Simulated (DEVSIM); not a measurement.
Structure: Cr/Ta2O5/n-Ge capacitor, at 300 K.

Layer 1 from the left is Ta2O5, thickness (nm) 2.90. Layer 2 from the left is Ge, thickness (nm) 7200, Nd (cm⁻³) 6.9e15.

Metal gate on the left, work function 4.5 eV. Fixed charge at the semiconductor interface -6.3e10 cm⁻² (in units of +e); interface traps 1e11 cm⁻² eV⁻¹, uniform in energy, neutral level at 0.3 of the gap above the valence band.

The device is made up for the run: typed textbook-type constants, with dimensions and the other settings drawn at random. Values at 300 K.

Ta2O5: gap (eV) 4.4, affinity (eV) 3.3, permittivity 24. Ge: gap (eV) 0.664, affinity (eV) 4, permittivity 16, Nc (cm⁻³) 1.04e19, Nv (cm⁻³) 6e18.

Simulated with DEVSIM: 1D Poisson equation in equilibrium, Boltzmann statistics, complete ionisation; no quantum confinement or tunnelling. Metal contacts follow the ideal Schottky-Mott rule: no Fermi-level pinning, no interface dipoles.

What does the simulation give for the flat-band voltage, the minimum of the low-frequency capacitance, the threshold voltage (band bending 2φF)?

flat-band voltage 0.31 V; minimum of the low-frequency capacitance 0.0824 μF/cm²; threshold voltage (band bending 2φF) 0.01 V.
